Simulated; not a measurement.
Start from an 8-atom supercell of Si in the diamond structure (space group Fd-3m, No. 227; a = 5.434 Å) at its relaxed geometry.

Computed with PBEsol (plane waves to 420 eV, PAW, no SOC).

Base values:

The pressure comes out as 0.0 GPa.

One thing is altered: a neutral H interstitial (started 2.35 Å from the nearest host atom), atoms relaxed at fixed cell, starting from a slightly rattled geometry.

Task: What does the calculation give for the largest displacement of a host atom from its site in the perfect cell, final site of the added atom and pressure after the change?

Result: The largest displacement of a host atom from its site in the perfect cell is 0.05 Å; the final site of the added atom amounts to 1 Si at 1.87 Å; the pressure goes from zero to 0.7 GPa.

Other magnetic orders, which the real material may have, were not ruled out. The cell is small, so the values are those of an ordered compound at a high defect concentration; dilute-limit values will differ. A case with no gap was solved on a k-mesh chosen for an insulator, which is coarse for it. Starting moments died away, wholly or in part, for H interstitial (started 2.35 Å from the nearest host atom); another magnetic solution may exist. The defect cell is spin-polarised and ends with 0.0 μB.

The program is a first-principles code.
